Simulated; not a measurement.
Unnamed-code run on InN (F-43m, 2 atoms in the cell): self-consistent single point.

Computed with PBEsol, PAW files made with PBE (plane waves; the unnamed code).

The change in words: lattice scaled by 0.985; basis.ecutwfc: 420 eV → 250 eV. Reference geometry:
```yaml
crystal:
  lattice:
    - [0.00000, 2.56276, 2.56276]
    - [2.56276, 0.00000, 2.56276]
    - [2.56276, 2.56276, 0.00000]
  atoms:
    - { symbol: In, position: [0.00000, 0.00000, 0.00000] }
    - { symbol: N, position: [0.25000, 0.25000, 0.25000] }
```

Reference input (self-consistent single point, DFT, PBEsol, plane waves, PAW files made with PBE): basis.ecutwfc = 420 eV; kpoints.mp_grid.grid = 11 11 11; hamiltonian.xc = pbesol; hamiltonian.pseudopotentials = {kind: paw} (the program's default PAW files); scf.occupations.method = cold; scf.occupations.width = 0.2 eV. This run's input differs from it in these lines:

Unnamed-code input:
```diff
@@ -3,5 +3,5 @@
   lattice:
-    - [0.000000, 2.562760, 2.562760]
-    - [2.562760, 0.000000, 2.562760]
-    - [2.562760, 2.562760, 0.000000]
+    - [0.000000, 2.524319, 2.524319]
+    - [2.524319, 0.000000, 2.524319]
+    - [2.524319, 2.524319, 0.000000]
   atoms:
@@ -10,3 +10,3 @@
 basis:
-  ecutwfc: 420.0 eV
+  ecutwfc: 250.0 eV
 kpoints:
```

The program printed (abridged):

```
SCF iter   1: F=—  HF=-5902.895092 eV  |F-HF|=—  |Δ(HF+E_count)|=         —  Δρ=5.23e-2  dr2=1.17e0  ethr=3.10e-3  ⟨swp⟩=4.8  Hψ=3513  notcnv=0
all-band conjugate gradients solve this SCF's bands
preconditioner: auto → none
SCF iter   2: F=—  HF=-5902.634879 eV  |F-HF|=—  |Δ(HF+E_count)|=   2.58e-1  S|Δr|=   2.06e-3  Δρ=2.51e-2  dr2=2.55e-1  ethr=3.10e-3  ⟨swp⟩=1.9  Hψ=1304  notcnv=0
   [... lines left out ...]
the last iteration of the SCF fills more bands at one k-point than at another …
SCF 1 converged in 12 iterations: F = -5902.566995 eV  dr2 = 6.13e-9
Stability not checked (fill_not_monotonic)
Free energy (F): -5902.566995 eV
F+E_penalty+E_count: -5902.588175 eV  (lagrangian_ev)
Internal energy: -5902.567120 eV  (E = F + TS)
E sigma→0 (E₀):  -5902.567037 eV
Entropy (-TS):   0.000125 eV (0.063 meV/atom)
Fermi energy:    9.318032 eV
--- Forces (eV/Å), atoms counted from 1 ---
  atom   1  In     0.00000000    -0.00000000    -0.00000000
  atom   2  N     -0.00000000    -0.00000000    -0.00000000
--- Stress (GPa, compression-positive) ---
       -6.052297       0.000000      -0.000000
        0.000000      -6.052297       0.000000
        0.000000       0.000000      -6.052297
  P = ⅓ Tr σ = -6.0523 GPa (-60.523 kbar)
  The stress holds the Pulay correction. Without it, at fixed plane waves, as pw.x and ABINIT print it: P = -42.9371 GPa
```

The run converged in 12 iterations. Against the reference run the free energy goes up by 623 meV/atom, the pressure goes from -9.01 to -6.05 GPa and the gap on the mesh stays at 0.000 eV.

The starting cell comes from a database of computed structures (which also holds hypothetical and non-ambient phases and stackings), without a prior relaxation at this level. Its lattice was rescaled by a random factor within 2.5 % of one. For this run, on top of that: lattice scaled by 0.985. The unnamed code's pressure includes its estimate of the finite-basis (Pulay) stress. Without the estimate this run gives -42.94 GPa. The cutoff lies below the one recommended for these files. The rise in energy comes from this smaller basis, not from the compression: the reference cell is under tension, so shrinking it slightly would by itself lower the energy. The change in pressure also mixes the compression with what the Pulay estimate leaves of the basis-set error.
